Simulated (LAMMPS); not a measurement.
Symmetric tilt boundaries about [1-10] in Cu (fcc) at 0 K, each the lowest of many starting structures.

Model: classical force field (static), pair style eam/fs, file CuZr_mm.eam.fs (LAMMPS).

```csv
rotation (°),energy,Σ,excess volume,plane
38.9,0.708 J/m²,9,0.18 Å,(114)
70.5,0.682 J/m²,3,0.11 Å,(112)
109,0.019 J/m²,3,0.00 Å,(111)
130,0.767 J/m²,11,0.29 Å,(332)
```
